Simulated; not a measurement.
The reference is MgO in the rock salt structure (space group Fm-3m, No. 225; a = 4.254 Å). Axes: x, y, z lie along the cube axes.

Calculations: PBE/PAW, no spin-orbit coupling.

For the base:

| Property | Value |
|---|---|
| Electron mass | 0.34 mₑ (at Γ) |
| Pressure | 0.1 kbar |

Now apply this change: compressive biaxial strain of 2.68 % in the plane normal to [001], as in epitaxy on a mismatched substrate; the out-of-plane cell vector and the atoms relax.

Task: What does the calculation give for the electron mass after the change?

Result: The electron mass changes from 0.34 mₑ (at Γ) to 0.32 mₑ out of plane, 0.36 mₑ in plane (at Γ).

Task: Predict the new hole mass.

Result: The hole mass amounts to 0.37 mₑ out of plane, 2.2 mₑ in plane (at Γ).

Task: What does the calculation give for the pressure after the change?

Result: The pressure (mean of the normal stresses, compression positive) grows by 62.99 kbar, from 0.1 kbar to 63.0 kbar.

The levels and masses belong to the bands next to the band gap. Effective masses come from finite differences of ±0.01 Å⁻¹. No phonon test of stability was made.
